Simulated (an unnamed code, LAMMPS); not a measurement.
## Random Si-Ge alloy, 5x5x5 cubic cells, lattice parameter by Vegard's rule

Cell 28.07 × 28.07 × 28.07 Å, Si507Ge493, 1000 atoms. Prepared with Tersoff's 1989 multicomponent potential (SiCGe.tersoff) run with LAMMPS: minimisation of the atoms in this fixed cell, which is stretched for that potential (pressure -3.1 GPa).

That structure was relaxed on with PBE, support functions at accuracy medium on the grid of 370 eV (unnamed code). Basis: localised support functions (accuracy medium) on a full density matrix. k-points: zone centre alone; occupations: Fermi-Dirac, 0.020 eV; spin polarisation not allowed. Spin-orbit coupling is left out.

Task: What does DFT change in the classical structure?

Result: The energy falls by 0.6 meV an atom over 3 steps; atoms move by 0.017 Å root mean square, 0.04 Å at most.
| quantity | classical minimum | after DFT steps |
|---|---|---|
| 4-fold atoms (%) | 100.0 | 100.0 |
| spread of bond angles (°) | 1.0 | 1.3 |
